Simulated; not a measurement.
InTe on InTe (facing atoms over hollows or bridges; InTe a predicted or substrate-bound sheet, here free), space group P-3m1.

```xyz
8
Lattice="4.3124 0.0000 0.0000 -2.1562 3.7346 0.0000 0.0000 0.0000 32.2600" Properties=species:S:1:pos:R:3 pbc="T T T"
Te     2.1562     1.2449     8.4349
In     0.0000     2.4897     9.8557
In     0.0000     2.4897    12.6733
Te     2.1562     1.2449    14.0948
Te     0.0000     2.4897    18.1652
In     2.1562     1.2449    19.5867
In     2.1562     1.2449    22.4043
Te     0.0000     2.4897    23.8251
```

All values below come from PBE (plane waves to 420 eV, PAW). No spin–orbit coupling; with elements this heavy it can move edges by tenths of an eV. Its k-point mesh 9×9×1, Fermi–Dirac width 0.01 eV. A dipole correction is on. The atoms were relaxed in a fixed cell without a dispersion term, which leaves the two sheets too far apart, so the levels are those of a too weakly coupled bilayer.

Q: List the levels next to the gap at Γ, from the top of the valence band as sampled on the k-point mesh, which can miss the true top slightly (the table ends after a fixed count of bands, which can cut a degenerate set).

A: 
```tsv
band	E − E_v (eV)
v4	-0.309
v3	-0.283
v2	-0.283
v1	-0.020
c1	1.306
c2	1.682
c3	2.335
c4	2.347
```
